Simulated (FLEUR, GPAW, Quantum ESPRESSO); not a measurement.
# Code comparison for GdAl2Si2 (P-3m1, 5 atoms in the cell)

Self-consistent single point.

```
Gd(AlSi)2
1.0
    4.18579     0.00000     0.00000
   -2.09289     3.62500     0.00000
    0.00000     0.00000     6.67371
Gd Al Si
1 2 2
Cartesian
  0.00000   0.00000   0.00000
  2.09290   1.20833   2.39266
  0.00000   2.41667   4.28105
  2.09290   1.20833   4.91752
  0.00000   2.41667   1.75619
```
Moments meant for the start (each program seeds them in its own way; μB, in the order of the atoms Gd Al Al Si Si): 7.0 0.0 0.0 0.0 0.0.

All programs got the same cell, k-point mesh and kind of occupations, and the same starting moments (in GPAW's words: spinpol = true; kpts = 8 8 5; mesh shift (steps) = 0 0 0; occupations.name = methfessel-paxton; occupations.width = 0.136 eV; occupations.order = 0); potentials, basis and cutoffs are each program's usual ones.

```json
[
 {"code": "GPAW", "model": "LDA (Perdew-Wang 92), GPAW PAW datasets LDA (gpaw-data 1.0.1)", "pressure (GPa)": "-3.18", "largest force (eV/Å)": "0.219", "size of the net moment (μB/atom)": "1.40", "cutoff": "850 eV"},
 {"code": "FLEUR", "model": "LDA (Perdew-Zunger), all-electron FLAPW (FLEUR), scalar-relativistic valence", "pressure (GPa)": "–", "largest force (eV/Å)": "0.220", "size of the net moment (μB/atom)": "1.39", "cutoff": "Kmax 3.8 1/bohr"},
 {"code": "Quantum ESPRESSO", "model": "LDA (PZ), SSSP 1.1.2 efficiency (PBE) pseudopotentials", "pressure (GPa)": "-2.85", "largest force (eV/Å)": "0.254", "size of the net moment (μB/atom)": "1.40", "cutoff": "50 Ry"}
]
```

Size of the force on each atom (eV/Å): Sizes of forces hide their directions.

```tsv
code	Gd1	Al2	Al3	Si4	Si5
GPAW	0.000	0.106	0.106	0.219	0.219
FLEUR	0.000	0.104	0.104	0.220	0.220
Quantum ESPRESSO	0.000	0.111	0.111	0.254	0.254
```

A dash marks a value that a program does not give, or that is left out as unsure.

The spread over the programs that give each value: pressure within 0.33 GPa.

The starting cell comes from a database of computed structures (which also holds hypothetical and non-ambient phases and stackings), without a prior relaxation at this level. On GPAW's run: Spin-orbit coupling is off. With one magnetic atom in the cell only a parallel order is possible. With U or open f shells several self-consistent states can exist. The f electrons are in the valence without U or exact exchange, which can misplace them near the Fermi level. Spin-orbit terms, which matter for f shells, are left out. In the base run, with a pressure of about -3 GPa the cell is away from its equilibrium volume at this level.

Q: Why do the programs differ, and what cannot be compared?

A: Differences of this kind can come from the potentials, where these differ, and from what each basis and cutoff leave unconverged. Quantum ESPRESSO ran LDA here on potentials made for PBE, a mismatch that can shift its forces and pressure. The zero of total energies and Fermi levels follows the potentials and each program's conventions, so they are not compared here. FLEUR treats all electrons, but the usual bases taken here (sphere radii, linearisation, local orbitals, empty states) were not tested for convergence, so the values are no reference for the others. Site moments depend on each program's spheres or projections; the total moment of the cell does not.

Left out of this page: unnamed code (with a known weakness of the program).

Keys are those of the unnamed code.
